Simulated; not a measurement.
The reference is TeO$_{2}$ (space group P2_12_12_1, No. 19; a = 4.9964 Å, b = 4.9993 Å, c = 7.6534 Å). Axes: x, y, z lie along a, b, c of the conventional cell.

The values are results of PBE/PAW, without spin-orbit coupling, earlier PAW set, not measurements.

One thing is altered: a pure shear with ε_xz = ε_zx = -0.0153; the atoms relax in the strained cell.

**Question.** Predict the stress tensor and what it implies for the stiffness.

**Answer.** Stress of the strained cell less that of the base (GPa, compression positive):
```
  -0.02    0.00    0.89
   0.00    0.02    0.00
   0.89    0.00    0.01
```

Then −Δσ/γ with γ = 2ε = -0.0306 gives secant stiffness values (nonlinear terms included at this strain): C55 ≈ 29 GPa.

Stability against distortions was not tested.
